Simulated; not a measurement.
Start of a relaxation of MoSe2 on BP-ML (MoSe2 trigonal-prismatic (1H); BP-ML is planar boron phosphide; with B/P of the lower layer towards Se of the upper; BP-ML a predicted or substrate-bound sheet, here free; layers strained to one cell):

```
CELL_PARAMETERS angstrom
      3.20577     0.00000     0.00000
     -1.60289     2.77628     0.00000
      0.00000     0.00000    24.69000
ATOMIC_POSITIONS crystal
  B  0.33333 0.66667 0.36452
  P  0.66667 0.33333 0.36452
  Se 0.33333 0.66667 0.50020
  Mo 0.66667 0.33333 0.56784
  Se 0.33333 0.66667 0.63548
```

All values below come from PBE (plane waves to 420 eV, PAW). Spin–orbit coupling is left out; the runs are not spin-polarised. Its k-point mesh 12×12×1, Fermi–Dirac width 0.01 eV. A dipole correction is on.

Without a dispersion term the force test is met over a range of spacings. Held fixed: the whole cell; free forces relaxed under 0.012 eV/Å.

**Question.** What does it relax into, and how much energy is released?

**Answer.** The energy falls by 0.090 eV, and the end has space group P3m1, which the start had and the run cannot lower; the largest move of an atom within the cell is 0.694 Å (B1).

```
CELL_PARAMETERS angstrom
      3.20577     0.00000     0.00000
     -1.60289     2.77628     0.00000
      0.00000     0.00000    24.69000
ATOMIC_POSITIONS crystal
  B  0.33333 0.66667 0.33640
  P  0.66667 0.33333 0.33642
  Se 0.33333 0.66667 0.51729
  Mo 0.66667 0.33333 0.58658
  Se 0.33333 0.66667 0.65586
```
